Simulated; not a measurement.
Relaxation of the outer planes of the (322) surface of fcc La in its 1x1 cell, outermost plane spacing 0.64 Å in the ideal cut.

Computed with PBE (plane waves to 420 eV, PAW).

Slab: 17 atoms, 10.3 Å thick at the start (thin: gaps and levels are the slab's own); k 10x3x1, smearing 0.1 eV, dipole-corrected; all atoms relaxed; start symmetry kept, larger cells not searched; no spin, no spin-orbit, no U.

```
plane  atoms  bulk spacing to the next (Å)  relaxed spacing (Å)  change (%)  rumpling (Å)
-----  -----  ----------------------------  -------------------  ----------  ------------
1         La                         0.641                    …           …          0.00
2         La                         0.641                0.661         3.2          0.00
```

What belongs in the gaps?


- 1, relaxed spacing (Å): 0.403
- 1, change (%): -37.1
